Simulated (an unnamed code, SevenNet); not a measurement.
How the volume per atom of MoS2 (R3m, No. 160, 3 atoms in the cell; start mp-1434; the layered 3R polytype; the 2H polytype has another space group) moves with the method

No measured value is used here.

| level (code) | value (Å³/atom) |
|---|---|
| SevenNet-0 | 20.95 |
| LDA (unnamed code) | ___ |
| PBE (unnamed code) | 21.63 |
| PBE-D3(BJ) (unnamed code) | 17.21 |
| r²SCAN (unnamed code) | 19.03 |
| HSE06 (unnamed code) | ___ |

Question: Some entries are withheld; supply them.

Answer: 
- LDA (unnamed code), value (Å³/atom): 16.91
- HSE06 (unnamed code), value (Å³/atom): 20.73

The crystal itself was run without spin with LDA, PBE, PBE-D3(BJ), r²SCAN, HSE06; a magnetic state was not tried in these runs. The levels differ mostly in the spacing between the layers, which van der Waals forces hold together; PBE and HSE06 have no dispersion term here. SevenNet-0, LDA, PBE, PBE-D3(BJ), r²SCAN, HSE06: the relaxation could not lower the start's symmetry, so the cell can be a saddle point above a distorted one. K meshes differ between the levels. The unnamed code's density-functional and Hartree–Fock values are scalar-relativistic unless marked +SOC, with PAW data made under PBE.

Machine-learned potentials (SevenNet-0) are trained on DFT data: a solid inside that data is no test of them.

A start named mp-… is a Materials Project structure, which need not be a measured phase.
